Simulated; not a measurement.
# Several settings converged on GaN (P6_3mc, 4 atoms in the cell)

```
CELL_PARAMETERS angstrom
      1.59021    -2.75433     0.00000
      1.59021     2.75433     0.00000
      0.00000     0.00000     5.17443
ATOMIC_POSITIONS crystal
  Ga 0.66667 0.33333 0.50000
  Ga 0.33333 0.66667 0.00000
  N  0.66667 0.33333 0.87700
  N  0.33333 0.66667 0.37700
```

Base method: PBEsol, PAW files made with PBE (plane waves).

Base settings: basis.ecutwfc = 30.9 Ry; kpoints.mp_grid.grid = 9 9 5; hamiltonian.xc = pbesol; hamiltonian.pseudopotentials = {kind: paw} (the program's default PAW files); scf.occupations.method = fermi_dirac; scf.occupations.width = 0.0015 Ry.

The count of work is k-points × plane waves × bands × iterations; it is no time. 

**The force threshold of a relaxation**

On GaN (P3m1, 4 atoms in the cell): one atom moved by 0.15 angstrom.

In this ladder: relax = atoms.

The mesh stays at the base's, so the ladder's end is converged at best in this setting alone.

Only quantities that move along the ladder and can be compared are tabulated.

```tsv
relax.f_tol	free energy less the last step's (meV/atom)	largest force left (eV/Å)	relaxation steps
0.2 eV/Å	0.57	0.1744	4
0.05 eV/Å	0.02	0.0335	4
0.02 eV/Å	0.00	0.0006	5
0.005 eV/Å	0.00	0.0004	6
0.001 eV/Å	0.00	0.0005	6
```

Coarsest relax.f_tol that holds the largest force left within 0.005 eV/Å of the last step, with all finer ones: 0.02 eV/Å; the step before is off by 0.033 eV/Å.

Coarsest relax.f_tol that holds the free energy within 0.05 meV/atom of the last step, with all finer ones: 0.05 eV/Å; the step before is off by 0.57 meV/atom.

**The size of the supercell around a displaced atom**

On GaN (P6_3mc, 16 atoms in the cell), and larger cells.

Steps: 2 x 2 x 1 supercell, one N atom moved by 0.02 angstrom along z; 2 x 2 x 2 supercell, one N atom moved by 0.02 angstrom along z; and so on, with the mesh thinned in proportion.

Only quantities that move along the ladder and can be compared are tabulated.

```tsv
atoms	largest change of a force by the displacement (eV/Å)	count of work / last
16	0.3470	0.13
32	0.3580	0.34
72	0.3556	1.0
```

Smallest size that holds the largest change of a force by the displacement within 0.005 eV/Å of the last step, with all finer ones: 32, at 0.34 of the last step's count of work; the step before is off by 0.0085 eV/Å.

On the base run: the starting cell has typed, rounded lattice constants, without a prior relaxation at this level. Its lattice was rescaled by up to half a per cent.

Keys are those of the program.
